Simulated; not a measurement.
## CsPbCl3: point defects

Take a 10-atom supercell of CsPbCl3 in the cubic perovskite structure (space group Pm-3m, No. 221; a = 5.619 Å) at its relaxed geometry as the base.

One neutral defect a cell, atoms relaxed at fixed cell.

Computed with PBEsol, PAW, 420 eV (without spin-orbit coupling).

```tsv
change	largest displacement of a host atom from its site in the perfect cell	pressure
perfect supercell	–	0.0 GPa
Pb on a Cs site (antisite), symmetric start	0.00 Å	-0.7 GPa
Pb vacancy	0.60 Å	-0.9 GPa
H interstitial (started 2.39 Å from the nearest host atom)	0.61 Å	-0.4 GPa
Pb on a Cl site (antisite)	2.29 Å	0.7 GPa
Li interstitial (started 2.39 Å from the nearest host atom), symmetric start	1.09 Å	1.3 GPa
```

The magnetic state is the one reached from the starting moments; the real material's order can differ, and small cells can't hold many antiferromagnetic ones. In so small a cell the defect repeats every few ångströms: this is an ordered compound, not a dilute defect. A case with no gap was solved on a k-mesh chosen for an insulator, which is coarse for it. Defects with a symmetric start kept the site's symmetry and may sit on a saddle; the others started slightly shaken. Seeded moments were not kept for Pb vacancy and Li interstitial (started 2.39 Å from the nearest host atom). Many cubic perovskites are stable only at high temperature; tilts and polar distortions were not tested. This is not the structure that CsPbCl3 has at room temperature and ambient pressure.
